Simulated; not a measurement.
## H interstitial in CaS (Fm-3m)

These are PBE, PAW (plane waves to 420 eV) values and carry that method's errors. The supercell holds 64 host sites (2×2×2 repeats of a cell of 8 atoms), with a 2×2×2 shifted k-point sampling for the final energies. Site at the start: void with 4Ca4S nearest. Energies of charged states are corrected for periodic images (point charge plus alignment at distant sites). Dielectric constants: PBE linear response of the host. Host gap at this level: 2.38 eV. These values are not converged in cell size to better than tenths of an eV. PBE underestimates the host's gap, which shifts levels and can delocalise carriers. Spin–orbit coupling is left out. Each state is the lowest found from its start.

Formation energies E_f are given with the Fermi level at the valence-band maximum. Chemical conditions: S-rich (Δμ(H) = -0.15 eV, bounded by H2S molecule; only phases computed here count, gases as isolated molecules at 0 K). Reference phases: H: H2 molecule in a box.

The name describes the start; the neighbours show where the atoms ended.

Charges with a result: +1, 0, −1. Others weren't obtained, and one of them could lie lower, also by skipping a charge.

```tsv
charge	moment (μB)	point group	largest move off a lattice site (Å)	neighbours of the last H atom of the defect at the end (Å)	image correction with alignment (eV)	E_f, S-rich (eV)
+1	not spin-polarised	C3v	0.17	S 1.37, Ca 2.52, Ca 2.52, Ca 2.52, S 2.96, S 2.97, S 2.97	0.17	0.20
0	1.0	Td	0.07	Ca 2.43, Ca 2.43, Ca 2.43, Ca 2.44, S 2.54, S 2.54, S 2.54, S 2.54 (the shell may go on)	0.00	2.21
−1	not spin-polarised	Td	0.22	Ca 2.27, Ca 2.27, Ca 2.27, Ca 2.27	0.12	3.27
```

Point groups are those of the whole cell at tolerances of 0.03 and 0.1 Å ("near" where only the looser one holds); none is given for unsettled states.

Transition levels above the valence-band maximum: ε(+1/0) = 2.00 eV; ε(0/−1) = 1.06 eV. On the lower envelope of the bound states, inside the gap: (+1/−1) at 1.53 eV; the others aren't thermodynamic.
